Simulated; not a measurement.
A relaxation of cell and atoms of Zr4BN3 (Pm-3m, 8 atoms in the cell) with the program.

Computed with PBEsol, PAW files made with PBE (plane waves).

```
CELL_PARAMETERS angstrom
      4.65860     0.00000     0.00000
      0.00000     4.65860     0.00000
      0.00000     0.00000     4.65860
ATOMIC_POSITIONS crystal
  Zr 0.50000 0.00000 0.00000
  Zr 0.00000 0.50000 0.00000
  Zr 0.00000 0.00000 0.50000
  Zr 0.50000 0.50000 0.50000
  B  0.00000 0.00000 0.00000
  N  0.00000 0.50000 0.50000
  N  0.50000 0.00000 0.50000
  N  0.50000 0.50000 0.00000
```

Reference input (self-consistent single point, DFT, PBEsol, plane waves, PAW files made with PBE): kpoints.mp_grid.grid = 7 7 7; hamiltonian.xc = pbesol; hamiltonian.pseudopotentials = {kind: paw} (the program's default PAW files); scf.occupations.method = fermi_dirac; scf.occupations.width = 0.1 eV. This run's input differs from it in these lines:

```diff
@@ -21,2 +21,4 @@
   occupations: { method: fermi_dirac, width: 0.1 }
+relax:
+  cell: {}
 output:
```

Output, abridged:

```
   [... SCF lines of the steps left out ...]
relax step   1: F+E_penalty+E_count = -17815.75729790 eV  Δ(F+E_penalty+E_count) = +0.000e0 eV  max|allowed force component| = 5.167e-29 eV/Å  Δτ_max = 0.0000 Å  P = -5.651 GPa  Ω = 101.104 Å³  (8 SCF iters, dr2 threshold 1.00e-7 eV, accepted)
relax step   2: F+E_penalty+E_count = -17815.77454438 eV  Δ(F+E_penalty+E_count) = -1.725e-2 eV  max|allowed force component| = 2.179e-29 eV/Å  Δτ_max = 0.0000 Å  P = +5.183 GPa  Ω = 96.616 Å³  energy of the carried Pulay correction = +4.852e-3 eV  [...]
   [... lines left out ...]
relax step   4: F+E_penalty+E_count = -17815.80440465 eV  Δ(F+E_penalty+E_count) = -1.277e-4 eV  max|allowed force component| = 2.122e-29 eV/Å  Δτ_max = 0.0000 Å  P = -0.006 GPa  Ω = 98.637 Å³  energy of the carried Pulay correction = +2.640e-3 eV  [...]
relax step   5: F+E_penalty+E_count = -17815.80192629 eV  Δ(F+E_penalty+E_count) = +2.478e-3 eV  max|allowed force component| = 7.494e-30 eV/Å  Δτ_max = 0.0000 Å  P = -0.047 GPa  Ω = 98.637 Å³  stress off target by 4.69e-2 GPa  SCF on the basis [...]
basis re-selected at this cell: Δ(F+E_penalty+E_count) = +2.478e-3 eV, ΔP = -0.040 GPa vs the last step
the relaxation is at rest under the 48 symmetry operations that the run kept from its start: a minimum is not shown …
Stability not checked: this state was not tested for a lower state beside it, because too few of the mixer's solves of this state at the end of the SCF gave a …
Free energy (F): -17815.801926 eV
Internal energy: -17815.704988 eV  (E = F + TS)
   [... lines left out ...]
Fermi energy:    16.528833 eV
  cell:  # Å, volume = 98.6369 Å³
   [... lines left out ...]
    - { symbol: Zr, position: [2.6940805115106432e-33, 1.0335347230861631e-34, 0.5] }
    - { symbol: Zr, position: [0.5, 0.5, 0.5] }
    - { symbol: B, position: [-9.439617137516864e-34, 8.199375469815006e-34, 7.579254635963234e-35] }
    - { symbol: N, position: [1.095546806470917e-33, 0.5, 0.5] }
    - { symbol: N, position: [0.5, -6.201208338515358e-35, 0.5] }
    - { symbol: N, position: [0.5, 0.5, 1.3091439825754835e-34] }
```

The run converged. 

Summary of the result:
| Quantity | Value |
|---|---|
| Free energy E − TS (on the zero of these files) | -17815.8019 eV |
| Fermi level (on the code's own zero) | 16.53 eV |
| Pressure | -0.05 GPa |
| Final cell | a = 4.6204 Å, b = 4.6204 Å, c = 4.6204 Å, α = 90.00°, β = 90.00°, γ = 90.00° |
| Final volume per atom | 12.33 Å³ |
| Relaxation steps | 5 |

The starting cell comes from a database of computed structures (which also holds hypothetical and non-ambient phases and stackings), without a prior relaxation at this level. The relaxation keeps the symmetry of its start, so its end need not be a minimum. The program's pressure includes its estimate of the finite-basis (Pulay) stress.

Keys are those of the program.
